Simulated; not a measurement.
Cell and atoms of amorphous Si₄₈:

```xyz
48
Lattice="9.8525 0.0000 0.0000 0.0000 9.8525 0.0000 0.0000 0.0000 9.8525" Properties=species:S:1:pos:R:3 pbc="T T T"
Si     8.0683     2.6506     4.2902
Si     0.4731     0.4395     7.6418
Si     4.6200     0.5999     5.9822
Si     0.9978     8.2093     8.7260
Si     2.8459     5.4382     8.7031
Si     3.3949     4.5836     2.2162
Si     2.4744     4.1668     4.6806
Si     9.4619     6.2139     8.3328
Si     0.9360     4.0980     6.5095
Si     1.5307     2.5740     8.2655
Si     7.9984     0.7905     7.5549
Si     6.5610     3.4945     2.6930
Si     4.4182     4.2089     0.1320
Si     7.7356     0.5245     5.1865
Si     5.7521     7.3597     6.0183
Si     9.7409     2.5224     2.6469
Si     5.8311     9.1192     4.4286
Si     8.0225     7.1353     1.9414
Si     8.0053     2.6828     0.8726
Si     4.3908     2.5169     2.8098
Si     3.2649     7.7066     9.1432
Si     1.6096     8.7528     2.1783
Si     3.7843     8.4211     1.4860
Si     4.8294     8.7362     7.6986
Si     7.5983     9.3097     2.7700
Si     3.0852     1.8174     4.6607
Si     0.3854     6.7807     2.7934
Si     0.0819     9.5882     5.3504
Si     7.5121     6.9002     9.4730
Si     7.4633     3.1043     8.2013
Si     6.8417     9.0952     8.8691
Si     1.2652     0.7800     3.5867
Si     1.6992     6.3914     6.4837
Si     8.4474     3.9985     6.2070
Si     9.7880     7.2345     5.0759
Si     0.7842     4.5217     9.5669
Si     9.5275     8.8915     0.8278
Si     1.0572     4.5800     2.1187
Si     6.8069     0.6323     0.9131
Si     3.7647     6.1872     5.1872
Si     6.1903     5.0810     8.7452
Si     6.6748     5.7606     3.2982
Si     4.4710     6.5920     2.9353
Si     3.8007     2.1452     9.0266
Si     5.3170     2.4756     7.2315
Si     4.4517     4.6871     7.0674
Si     4.4759     0.8510     1.0911
Si     7.7147     6.1331     5.5046
```

These are PBE, scalar-relativistic without spin-orbit coupling (plane waves to 420 eV, PAW) values and carry that method's errors.

It comes from a melt-quench run on a machine-learned potential (CHGNet), relaxed afterwards by DFT. It is the lowest in DFT energy of 2 quenches. It is a model cell: composition and starting density were chosen by hand, and all elements were melted together. No dispersion term was used. A short ab initio anneal came between quench and relaxation. Its density started from a set value of 2.40 and ended at 2.34 g/cm³. The quench (nominally 230 K/ps over its main leg) was far faster than any real one, so the model tends to hold more defects than a real film. A cell of this size samples the disorder only roughly. The volume was free in the relaxation, at fixed shape. Stress components on the final sampling reach 1.6 GPa. On a 2×2×2 Γ-centred mesh force components of up to 0.32 eV/Å stay, since the relaxation ran on one k-point at (1/4, 1/4, 1/4).

Neighbours within Si-Si 2.72 Å count as bonded.

### Question
Give the coordination numbers, mean bond lengths and angles.

### Answer

- Mean coordination of Si = 4.08 (2 with 3, 40 with 4, 6 with 5)
- Mean Si-Si bond = 2.404 Å (spread 0.066 Å, 98 counted)
- Bond angle at Si = mean 107.6°, spread 17.8°

### Question
Which atoms depart from the most common coordination of their element?

### Answer
Si5 has 5 (Si21 2.35 Å, Si13 2.37 Å, Si46 2.41 Å, Si36 2.42 Å, Si33 2.67 Å); Si6 has 5 (Si38 2.34 Å, Si13 2.35 Å, Si20 2.37 Å, Si43 2.39 Å, Si7 2.66 Å); Si8 has 3 (Si29 2.36 Å, Si36 2.40 Å, Si4 2.46 Å; Si33 at 2.80 Å just beyond); Si14 has 5 (Si1 2.33 Å, Si28 2.34 Å, Si11 2.40 Å, Si17 2.40 Å, Si25 2.65 Å); Si18 has 5 (Si42 2.36 Å, Si25 2.37 Å, Si29 2.39 Å, Si27 2.40 Å, Si37 2.57 Å); Si30 has 5 (Si34 2.40 Å, Si41 2.41 Å, Si45 2.44 Å, Si11 2.46 Å, Si19 2.62 Å); Si37 has 3 (Si22 2.36 Å, Si4 2.46 Å, Si18 2.57 Å; Si25 at 2.77 Å just beyond); Si40 has 5 (Si43 2.39 Å, Si33 2.45 Å, Si7 2.45 Å, Si15 2.45 Å, Si46 2.50 Å).
